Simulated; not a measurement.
Input and output of a relaxation of the atoms for Ag₂S (I4mm, 3 atoms in the cell).

Method: LDA (PW92), default PAW files made with PBE (plane waves).

The change in words: one atom moved by 0.15 angstrom; relax: default → atoms; relax.f_tol: default → 0.03 eV/Å. Reference geometry:
```
CELL_PARAMETERS angstrom
      0.00000     3.10837     3.10837
      3.10837     0.00000     3.10837
      3.10837     3.10837     0.00000
ATOMIC_POSITIONS crystal
  Ag 0.75000 0.75000 0.75000
  Ag 0.25000 0.25000 0.25000
  S  0.00000 0.00000 0.00000
```

Reference input (self-consistent single point, DFT, LDA (PW92), plane waves, default PAW files made with PBE): basis.ecutwfc = 420 eV; kpoints.mp_grid.grid = 9 9 9; hamiltonian.xc = lda; hamiltonian.pseudopotentials = {kind: paw} (the program's default PAW files); scf.occupations.method = fermi_dirac; scf.occupations.width = 0.1 eV. This run's input differs from it in these lines:

Input:
```diff
@@ -9,3 +9,3 @@
     - { symbol: Ag, position: [0.250000, 0.250000, 0.250000] }
-    - { symbol: S, position: [0.000000, 0.000000, 0.000000] }
+    - { symbol: S, position: [0.024128, 0.024128, -0.024128] }
 basis:
@@ -19,2 +19,4 @@
   occupations: { method: fermi_dirac, width: 0.1 }
+relax:
+  f_tol: 0.03
 output:
```

Output, abridged:

```
   [... SCF lines of the steps left out ...]
relax step   1: F+E_penalty+E_count = -15785.54464545 eV  Δ(F+E_penalty+E_count) = +0.000e0 eV  max|allowed force component| = 1.332e-1 eV/Å  Δτ_max = 0.0000 Å  (6 SCF iters, dr2 threshold 2.25e-5 eV, accepted)
relax step   2: F+E_penalty+E_count = -15785.54709310 eV  Δ(F+E_penalty+E_count) = -2.448e-3 eV  max|allowed force component| = 1.451e-1 eV/Å  Δτ_max = 0.0117 Å  (4 SCF iters, dr2 threshold 1.11e-6 eV, accepted)
relax step   3: F+E_penalty+E_count = -15785.58467185 eV  Δ(F+E_penalty+E_count) = -3.758e-2 eV  max|allowed force component| = 1.614e-1 eV/Å  Δτ_max = 0.1424 Å  (6 SCF iters, dr2 threshold 1.32e-6 eV, accepted)
relax step   4: F+E_penalty+E_count = -15785.57969933 eV  Δ(F+E_penalty+E_count) = +4.973e-3 eV  max|allowed force component| = 2.770e-1 eV/Å  Δτ_max = 0.1950 Å  (5 SCF iters, dr2 threshold 2.60e-5 eV, rejected (line search))
relax step   5: F+E_penalty+E_count = -15785.59838672 eV  Δ(F+E_penalty+E_count) = -1.371e-2 eV  max|allowed force component| = 8.145e-3 eV/Å  Δτ_max = 0.0955 Å  (6 SCF iters, accepted)
the relaxation is at rest under the 8 symmetry operations that the run kept from its start: a minimum is not shown …
Free energy (F): -15785.598387 eV
Internal energy: -15785.598179 eV  (E = F + TS)
E sigma→0 (E₀):  -15785.598283 eV
Entropy (-TS):   -0.000207 eV (-0.069 meV/atom)
Fermi energy:    11.278855 eV
--- Forces (eV/Å), atoms counted from 1 ---
  atom   1  Ag    -0.00000000    -0.00000000    -0.00406465
  atom   2  Ag     0.00000000     0.00000000    -0.00406465
  atom   3  S      0.00000000     0.00000000     0.00815281
--- Stress (GPa, compression-positive) ---
       -2.284918       0.000000       0.000000
        0.000000      -2.284918       0.000000
   [... lines left out ...]
  F+E_penalty+E_count = -15785.59838672 eV   max|allowed force component| = 8.145e-3 eV/Å
  atoms:
    - { symbol: Ag, position: [0.729922931688767, 0.729922931688767, 0.7700770683112328] }
    - { symbol: Ag, position: [0.22992293168876707, 0.22992293168876707, 0.2700770683112329] }
    - { symbol: S, position: [0.06428213662246578, 0.06428213662246578, -0.06428213662246578] }
```

The run converged. 

Summary of the result:
* **Free energy E − TS (on the zero of these files)**: -15785.5984 eV
* **Gap on the k-point mesh**: 1.19 eV
* **Pressure**: -3.31 GPa
* **Largest force (vector length)**: 0.008 eV/Å
* **Relaxation steps**: 5

The starting cell comes from a database of computed structures (which also holds hypothetical and non-ambient phases and stackings), without a prior relaxation at this level. Its lattice was rescaled by up to half a per cent. For this run, on top of that: one atom moved by 0.15 angstrom. The relaxation keeps the symmetry of its start, so its end need not be a minimum. The program's pressure includes its estimate of the finite-basis (Pulay) stress.

Cost on one core of a shared machine: roughly 50 s.
